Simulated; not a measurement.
## Li interstitial (beta Ga2O3 host)

Computed with PBE, PAW (plane waves to 420 eV). A supercell of 120 sites (1×3×2 repeats of a cell of 20 atoms) was used; the energies come from a 2×2×2 shifted sampling of its zone. Site at the start: void with 3O nearest, no. 2. Finite-size correction: monopole term and site-potential alignment. Dielectric constants: PBE linear response of the host. Host gap at this level: 2.01 eV. Finite-size and sampling errors can reach tenths of an eV here. The semilocal functional narrows the gap, so deep levels can fall outside it. Spin–orbit coupling is left out. Each state is the lowest found from its start.

Formation energies E_f are given with the Fermi level at the valence-band maximum. Chemical conditions: Ga-rich (Δμ(Li) = -1.24 eV, bounded by Li2O (Fm-3m); only phases computed here count, gases as isolated molecules at 0 K); O-rich (Δμ(Li) = -2.82 eV, bounded by Li2O2 (P6_3/mmc); only phases computed here count, gases as isolated molecules at 0 K). Reference phases: Li: bcc Li.

The name describes the start; the neighbours show where the atoms ended.

Charges with a result: +1, 0. Others weren't obtained, and one of them could lie lower, also by skipping a charge.

```csv
charge,moment (μB),point group,largest move off a lattice site (Å),neighbours of the last Li atom of the defect at the end (Å),image correction with alignment (eV),"E_f, Ga-rich (eV)","E_f, O-rich (eV)"
+1,not spin-polarised,Cs,0.26,"O 1.76, O 1.86, O 1.86, O 2.28, Ga 2.35, Ga 2.42",0.19,-1.47,0.10
0*,quenched,Cs,0.26,"O 1.76, O 1.86, O 1.86, O 2.28, Ga 2.34, Ga 2.42",–,–,–
```

* At this level the carrier isn't localised at the defect: at charge 0 electrons occupy the conduction band. Such a state is shallow or no state of the defect, and this cell gives it no level.

Point groups are those of the whole cell at tolerances of 0.03 and 0.1 Å ("near" where only the looser one holds); none is given for unsettled states.

Starting moments that weren't kept: charge 0 began with 1 μB and ended with 0.0.

No other site or start that was run ended lower by more than 0.1 eV.

Flagged in the runs: a host whose relaxation on this sampling wasn't shown to rest, a strain field that reaches the edge of the cell.
